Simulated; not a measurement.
**By hand: energy of configuration A over configuration B**

This concerns the energy of configuration A over configuration B. The value is E(A) − E(B).

A: a slab of C (diamond, Fd-3m) cut along (100), 29 atoms, square cell of 5.05 Å (25.5 Å²), symmetry Pmm2, 6.4 Å thick under 15 Å of vacuum, in-plane vectors held at the crystal's; planes from bottom to top: H4 | C4 × 6 | H, its two faces unlike (dipole correction applied); added, foreign or displaced atoms, above the top plane and below the bottom plane: two times C2 bound through C to 2 C at 1.52 Å; four times H bound to 1 C at 1.10 Å; H with no bond to the solid, its nearest contact H···C 2.54 Å; spin state with PBE: parallel moments, net moment 1.0 μB a cell.

B: a slab of C (diamond, Fd-3m) cut along (100), 29 atoms, square cell of 5.05 Å (25.5 Å²), symmetry Pm, 6.4 Å thick under 16 Å of vacuum, in-plane vectors held at the crystal's; planes from bottom to top: H4 | C4 × 6 | H, its two faces unlike (dipole correction applied); added, foreign or displaced atoms, above the top plane and below the bottom plane and within the planes: C2 bound through C to 2 C at 1.52 Å; five times H bound to 1 C at 1.10 Å; spin state with PBE: net moment 1.0 μB a cell.

The program with PAW potentials; structures come from PBE relaxations, nuclei static, no net charge. The program runs with its default PAW set. Larger cells are relaxed from a start prepared with the learned potential CHGNet, on a coarser mesh till forces fall under 0.03 eV/Å, which some starts already meet. A dispersion term (D3(BJ), or D4 for r2SCAN) was computed beside these levels and is taken off wherever the name lacks it. No search over spin orders was made beyond those shown. Cell A has symmetry Pmm2 and got no random move, so less symmetric positions, which may lie lower, weren't tried. Cell B has symmetry Pm and got no random move, so less symmetric positions, which may lie lower, weren't tried.

Total energies of the cells in eV, at zero smearing width. They compare only within one column; the weights balance every element.

| cell | atoms | weight | PBE |
|---|---|---|---|
| A: C24H5, C(100) slab with one H unbound | 29 | +1 | -6089.34083 |
| B: C24H5, C(100) slab with every H bound | 29 | −1 | -6091.65666 |

PBE: (-6089.34083) − (-6091.65666) = 2.316 eV.
